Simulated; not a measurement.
The starting structures come from a database of crystals and need not be the phases stable at ambient conditions.

 Where the default PAW files enter, the runs use the earlier of the program's two default sets.

Crystal: CsCaH3 (Pm-3m, cubic perovskite, not sure to be the ambient phase, 5 atoms a cell, 19.7 Å³ an atom); both levels run on this one cell.

Complex bands along the normal of (001) by the program (plane waves, PAW, no spin-orbit coupling). r2SCAN gives a gap of 3.65 eV and a slowest mid-gap decay of 0.369 1/Å.

Question: What does PBE give on the same cell, and what does that do to the current through 2 nm?

Answer: Gap 3.15 eV, κ = 0.338 1/Å. The mid-gap transmission through 2 nm changes by exp(2 × 20 × (0.369 − 0.338)) = a factor of 3.5 against r2SCAN.

The program is a first-principles code.
